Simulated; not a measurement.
Base system: CdSiP₂ in the chalcopyrite structure (space group I-42d, No. 122).

```
CELL_PARAMETERS angstrom
     -2.82205     2.82205     5.24998
      2.82205    -2.82205     5.24998
      2.82205     2.82205    -5.24998
ATOMIC_POSITIONS crystal
  Cd 0.75000 0.25000 0.50000
  Cd 0.00000 0.00000 0.00000
  Si 0.25000 0.75000 0.50000
  Si 0.50000 0.50000 0.00000
  P  0.16768 0.12500 0.54268
  P  0.58232 0.62500 0.45732
  P  0.37500 0.83232 0.95732
  P  0.87500 0.41768 0.04268
```

Cartesian axes are those of the cell as printed.

Method: PBEsol (PAW, no spin-orbit coupling).

Strains are applied to the cell and any free atomic positions relax; under biaxial strain the out-of-plane vector relaxes too.

One change was made to it. Results:

```csv
quantity,base,after
"valence-band top at Γ (three highest levels, from the VBM)","0.00, -0.25, -0.25 eV","0.00, -0.31, -0.31 eV"
energy relative to the base (free energy F),0 meV/atom,+0.9 meV/atom
band gap,1.24 eV,1.16 eV
```

Q: Which of these changes matches the shifts?
(A) isotropic strain +1.80 %
(B) biaxial strain +0.81 %, plane normal [001], relaxed out of plane
(C) strain tensor (xx, yy, zz, yz, xz, xy) = (+1.30, −0.59, −0.20, −1.07, −1.01, +0.15) %
(D) tensor shear ε_xz = +2.04 %

A: B, biaxial strain +0.81 %, plane normal [001], relaxed out of plane. For comparison, the valence-band top at Γ in the other runs: strain tensor (xx, yy, zz, yz, xz, xy) = (+1.30, −0.59, −0.20, −1.07, −1.01, +0.15) % gives 0.00, -0.28, -0.40 eV; isotropic strain +1.80 % gives 0.00, -0.24, -0.24 eV; tensor shear ε_xz = +2.04 % gives 0.00, -0.35, -0.41 eV.

No phonon test of stability was made.
